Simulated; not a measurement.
A (0001) superlattice of 6 layers of CdS and 6 of CdSe (both in the wurtzite type), in-plane lattice that of CdSe strained by +2 %; the cell holds Cd12S6Se6. The layers are 19.3 Å (CdS) and 21.1 Å (CdSe) thick, and the averaged potential energy of an electron has a slope of +1.1 MV/cm × e in CdS.

All values below come from PBE (plane waves to 420 eV, PAW). Spin–orbit coupling is left out. Its k-point mesh 6×6×1, Fermi–Dirac width 0.01 eV.

Question: What slope does periodicity ask of CdSe, and what drop builds up across CdS?

Answer: The potential must return over a period, so the slope in CdSe is −(+1.1) × 19.3 / 21.1 = -1.0 MV/cm × e if the steps at the two interfaces cancel; the supercell shows -1.0. The drop across CdS is 0.20 eV.
